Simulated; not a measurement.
The reference is W in the bcc (W type) structure (space group Im-3m, No. 229; a = 3.184 Å; relaxed with 0.1 eV smearing). Axes: x, y, z lie along the cube axes.

(Cell as relaxed with PBE.)

Levels (PAW): PBE (420 eV, no spin-orbit coupling); r2SCAN (500 eV, no spin-orbit coupling).

Each level relaxes its own structure.

```
base                      PBE    r2SCAN
-------------------  --------  --------
volume per atom      16.14 Å³  15.91 Å³
lattice parameter a   3.184 Å   3.169 Å
band gap                 zero      zero
```

It is then changed as follows: biaxial strain +4.37 %, plane normal [001], relaxed out of plane (Cartesian); in-plane vectors clamped, the third vector and the atoms free.

```csv
quantity,PBE,r2SCAN
mean in-plane stress (compression positive),-20.7 GPa,[?]
energy relative to the base (free energy F),+97 meV/atom,[?]
out-of-plane strain,-3.10 %,[?]
```

What does r2SCAN give?


- mean in-plane stress (compression positive), r2SCAN: -22.6 GPa
- energy relative to the base (free energy F), r2SCAN: +105 meV/atom
- out-of-plane strain, r2SCAN: -2.94 %

PBE's in-plane stress lies 1.9 GPa above r2SCAN's; PBE's energy relative to the base lies 7.3 meV/atom below r2SCAN's; PBE's out-of-plane strain lies 0.16 % below r2SCAN's. Neither level is exact; r2SCAN is the comparison here, not a measurement.

Whether these cells are dynamically stable was not tested. All final runs are without spin polarisation.
